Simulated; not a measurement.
**Effect of O interstitial (started 1.97 Å from the nearest host atom), symmetric start on SnO**

Consider a 32-atom supercell of SnO in the litharge type structure (space group P4/nmm, No. 129; a = 3.770 Å, c = 4.560 Å; layered, stacked along the Cartesian z axis) at its relaxed geometry.

Modification: a neutral O interstitial (started 1.97 Å from the nearest host atom), symmetric start, atoms relaxed at fixed cell.

All numbers come from DFT with PBEsol-D3(BJ), PAW potentials and a 420 eV plane-wave cutoff, no SOC. k-mesh 5×5×5 (Γ-centred); smearing 0.05 eV (Fermi–Dirac).

| quantity | base | changed | shift |
|---|---|---|---|
| pressure | 0.0 GPa | 0.8 GPa | +0.8 GPa |
| largest displacement of a host atom from its site in the perfect cell | – | 0.46 Å | – |
| final site of the added atom | – | 5 Sn at 1.92–2.67 Å | – |

At this level the host has no gap (its bands overlap by about 0.5 eV), whereas real SnO is a semiconductor. In so small a cell the defect repeats every 8.8 Å: this is an ordered compound, not a dilute defect. The starting structure had only a mirror plane (space group Cm) and relaxed to a higher symmetry (I4mm), with the added atom on a fourfold axis. No start without symmetry was tried, so it may sit on a saddle. All final runs are without spin polarisation. The defect cell is not spin-polarised.
